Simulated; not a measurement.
Subject: the surface energy of the Ru(0001) slab, the mean of its two faces. Reaction: 7 Ru (hcp) → cell A.

A: a slab of Ru (hcp, P6₃/mmc) cut along (0001), 7 atoms, hexagonal cell of 2.72 Å (6.4 Å²), symmetry P-6m2 within 0.02 Å, 12.7 Å thick under 16 Å of vacuum, in-plane vectors held at the crystal's; planes from bottom to top: Ru × 7; all atoms within 0.5 Å of the crystal's sites, in a cell too small to show a reconstruction; spin state with PBE: run without spin.

The program with PAW potentials; structures come from PBE relaxations, nuclei static, no net charge. The program runs with its PAW set soft_1. Other levels take these structures. The lattices are those relaxed with PBE, so at other levels the solids can be strained, which can shift their values either way. A dispersion term was computed beside PBE (D3(BJ)) and r2SCAN (D4) and is taken off here; the other levels were run without one.

Measured surface energy, not of this face alone: 3.04 J/m² (estimated from liquid surface tension; average face; as tabulated in arXiv:1906.07467). It is no value for one ideal face, so it sets the scale and ranks no level.

Q: What do the levels (PBE, LDA, PBEsol, RPBE, r2SCAN) give beside the measured value?

A: 
| Functional | computed (J/m²) | computed less measured |
|---|---|---|
| PBE | 2.63 | -0.41 |
| LDA | 3.20 | 0.16 |
| PBEsol | 3.04 | 0.00 |
| RPBE | 2.40 | -0.64 |
| r2SCAN | 2.84 | -0.20 |

The levels shown span 0.80 J/m², from RPBE (2.40) to LDA (3.20).
